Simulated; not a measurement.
**One structure in several materials: (110) film, 6 layers, bare, biaxial strain +3.0 %**

Method: PBE (plane waves to 420 eV, PAW).

Model cells with vacuum, each cut from its own PBE crystal and relaxed in the symmetry of the start; in-plane lattice held, smallest surface cell. Spin was allowed only where a name says so.

Scalar-relativistic, no spin-orbit coupling.

| material | gap (eV) |
|---|---|
| AlN (zinc blende, the less common polytype) | ? |
| GaP (zinc blende) | 1.42 |
| BN (zinc blende) | 2.43 |
| ZnS (zinc blende) | 2.21 |
| GaAs (zinc blende) | ? |
| InAs (zinc blende) | 0.46 |

Task: Complete the blanks.

Result: 
- AlN (zinc blende, the less common polytype), gap (eV): 2.32
- GaAs (zinc blende), gap (eV): 0.73
